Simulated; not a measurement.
**F on the 1x1 (0001) surface of TiB2 (cut with top plane 2 B), one in a 2x2 cell, started 0.9 Å to the side of a B atom**

Level of theory: PBE (plane waves to 420 eV, PAW).

Model: 45-atom slab, 9.5 Å thick at the start under the adsorbate (thin: gaps and levels are the slab's own), 5x5x1 mesh, Fermi-Dirac 0.1 eV, dipole correction, 20 atoms held, the rest relaxed; start symmetry kept, larger cells not searched; no spin, no spin-orbit, no U, no dispersion correction. At the end it sits on top of one B atom. In PBE it is, or lies within 0.03 eV of, the lowest of the starts that converged.

```
Property                                                                                                                       Result
--------------------------------------------------------------------------------------  ---------------------------------------------
adsorption energy against ½ F2(g)                                                                                            -3.25 eV
work function of the top face                                                                                                 6.40 eV
change of the work function                                                                                                   0.37 eV
change of the step from the bottom to the top vacuum level, against the clean slab                                            0.37 eV
energy released by relaxation                                                                                                 1.85 eV
height of the binding atom over the mean of the host atoms within 0.3 Å of the top one                                        1.628 Å
nearest host atoms of the binding atom                                                          B at 1.40 Å, B at 2.51 Å, B at 2.51 Å
largest move of a host atom                                                                                                    0.26 Å
note                                                                                    the adsorbate left its starting site by 0.9 Å
cost                                                                                                   around 17 core-minutes (rough)
```

A negative adsorption energy means that the adsorbate is more stable on the surface than in its reference.
